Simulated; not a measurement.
## AgCl: response to strain

Take AgCl in the rock salt structure (space group Fm-3m, No. 225; a = 5.4475 Å) as the base. Axes: x, y, z lie along the cube axes.

Strains are applied to the cell and any free atomic positions relax; under biaxial strain the out-of-plane vector relaxes too.

All numbers come from DFT with PBEsol, PAW potentials and a 420 eV plane-wave cutoff, spin-orbit coupling left out.

Candidates:
(a) biaxial strain +1.50 %, plane normal [001], relaxed out of plane
(b) biaxial strain +2.00 %, plane normal [001], relaxed out of plane
(c) biaxial strain −2.50 %, plane normal [001], relaxed out of plane
(d) biaxial strain −1.00 %, plane normal [001], relaxed out of plane
(e) biaxial strain −3.00 %, plane normal [001], relaxed out of plane

Notes on the quantities. in-plane stress: mean in-plane stress (compression positive).

Question: Order them by in-plane stress, lowest first.

Answer: (b) biaxial strain +2.00 %, plane normal [001], relaxed out of plane (-1.1 GPa), (a) biaxial strain +1.50 %, plane normal [001], relaxed out of plane (-0.9 GPa), (d) biaxial strain −1.00 %, plane normal [001], relaxed out of plane (+0.8 GPa), (c) biaxial strain −2.50 %, plane normal [001], relaxed out of plane (+2.2 GPa), (e) biaxial strain −3.00 %, plane normal [001], relaxed out of plane (+2.8 GPa)

No phonon test of stability was made.
